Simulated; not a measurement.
Consider SiC in the zinc blende structure (space group F-43m, No. 216; a = 4.356 Å). Axes: x, y, z lie along the cube axes.

Now apply this change: a free-standing slab of 7 layers (14 atoms, 2 a layer) is cut normal to [110], with 15 Å of vacuum the in-plane cell held at bulk and the atoms relaxed.

Computed with Kohn–Sham DFT with the r2SCAN functional, run with PAW and 500 eV plane waves, no spin-orbit coupling.

Q: Give the band edges at the high-symmetry points of the new zone, measured from its valence-band maximum.

A: 
| point | valence edge (eV) | conduction edge (eV) |
|---|---|---|
| Γ | -0.46 | 1.60 |
| X | -0.30 | 0.25 |
| Z | -0.55 | 2.39 |
| U | 0.00 | 1.71 |

The gap is 0.25 eV, indirect, U → X.

No phonon test of stability was made. The small gap is the slab's, not that of bulk SiC, and can change with the level of theory. Labels are those of the standard path for the cell's own space group: X lies along the in-plane axis of 3.08 Å, Z along that of 4.356 Å, and U is the zone corner.
